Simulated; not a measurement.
Step by step: formation energy of CsSnH3 (cubic perovskite, Pm-3m) from the elements

Subject: the formation energy of CsSnH3 (cubic perovskite, Pm-3m) from the elements. Reaction: Sn (white tin) + Cs (bcc) + 3/2 H2 (gas) → CsSnH3 (cubic perovskite). The sign is products less reactants. The value is per atom of the solid.

CsSnH3 (cubic perovskite, Pm-3m), 5 atoms in the cell; this is a structure built by hand that this text hasn't matched to a measured one. Conventional cell: a = b = c = 4.513 Å, α = β = γ = 90.00°.

The program with PAW potentials; structures come from PBE relaxations, nuclei static, no net charge. The program runs with its default PAW set. Other levels take these structures. The lattices are those relaxed with PBE, so at other levels the solids can be strained, which adds to the spread. A D4 dispersion term was computed beside r2SCAN and is taken off here; PBEsol was run without one. The runs are scalar-relativistic, without spin-orbit coupling.

Total energies of the cells in eV, at zero smearing width. They compare only within one column; the weights balance every element.

```
cell                       atoms  weight        r2SCAN        PBEsol
-------------------------  -----  ------  ------------  ------------
CsSnH3 (cubic perovskite)      5      +2  -11772.09165  -11582.27868
Sn (white tin)                 2      −1  -12077.02258  -11899.53539
Cs (bcc)                       1      −2   -5685.92245   -5585.79121
H2 (gas)                       2      −3     -31.88989     -31.21752
```

r2SCAN: 2 × (-11772.09165) − (-12077.02258) − 2 × (-5685.92245) − 3 × (-31.88989) = 0.354 eV; dividing by 10 atoms gives 0.04 eV/atom.

PBEsol: 2 × (-11582.27868) − (-11899.53539) − 2 × (-5585.79121) − 3 × (-31.21752) = 0.213 eV; dividing by 10 atoms gives 0.02 eV/atom.

What follows from the r2SCAN value: A formula unit of CsSnH3 has 5 atoms, so it forms with 0.0354 × 5 = 0.177 eV, or 17.1 kJ/mol at 96.485 kJ/mol per eV.
